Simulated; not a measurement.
The starting structures come from a database of crystals and need not be the phases stable at ambient conditions.

 Where the default PAW files enter, the runs use the earlier of the program's two default sets.

Crystal: Y$_{2}$C(NO)$_{2}$ (P-3m1, not sure to be the ambient phase, 7 atoms a cell, 13.8 Å³ an atom); both levels run on this one cell.

Complex bands along the normal of (001) by the program (plane waves, PAW, no spin-orbit coupling). r2SCAN gives a gap of 4.39 eV and a slowest mid-gap decay of 0.395 1/Å.

Task: What does PBE give on the same cell, and what does that do to the current through 2 nm?

Result: Gap 4.06 eV, κ = 0.377 1/Å. The mid-gap transmission through 2 nm changes by exp(2 × 20 × (0.395 − 0.377)) = a factor of 2.1 against r2SCAN.

The program is a quantum-chemistry and plane-wave code.
